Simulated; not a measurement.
Starting structure for a constructed model of the (110) surface of bcc Nb, a layer of Cu in place of the third plane (bottom of the slab: a bare face, its two planes held).

```
CELL_PARAMETERS angstrom
      2.86732     0.00000     0.00000
     -0.95577     2.70334     0.00000
      0.00000     0.00000    27.50000
ATOMIC_POSITIONS crystal
  Nb 0.50000 0.50000 0.29415
  Nb 0.00000 0.00000 0.37928
  Nb 0.50000 0.50000 0.46442
  Cu 0.00000 0.00000 0.54257
  Nb 0.50000 0.50000 0.62072
  Nb 0.00000 0.00000 0.70585
```

All values below come from PBE (plane waves to 420 eV, PAW).

Model: 6-atom slab, 11.3 Å thick at the start, 14x14x1 mesh, Fermi-Dirac 0.1 eV, dipole correction, 2 atoms held, the rest relaxed; start symmetry kept, larger cells not searched; no spin, no spin-orbit, no U. Held atoms (counted from 1): 1, 2.

Q: Which atoms move most when this structure relaxes, how far, and what energy is gained?

A: the energy falls by 0.065 eV. This is a local relaxation with the Cu layer kept in the third plane from the top; it doesn't show which plane Cu prefers. Moves over a fifth of the largest (Å, atoms counted from 1):

```tsv
atom	Δx	Δy	Δz
Nb6	0.00	0.00	-0.26
Nb5	0.00	0.00	-0.11
Cu4	0.00	0.00	-0.07
```

Path of the relaxation:

| step | E − E_final (eV) | largest force component on the free atoms (eV/Å) |
|---|---|---|
| 1 | 0.065 | 0.659 |
| 2 | 0.031 | 0.653 |
| 3 | 0.001 | 0.043 |
| 4 | 0.000 | 0.012 |
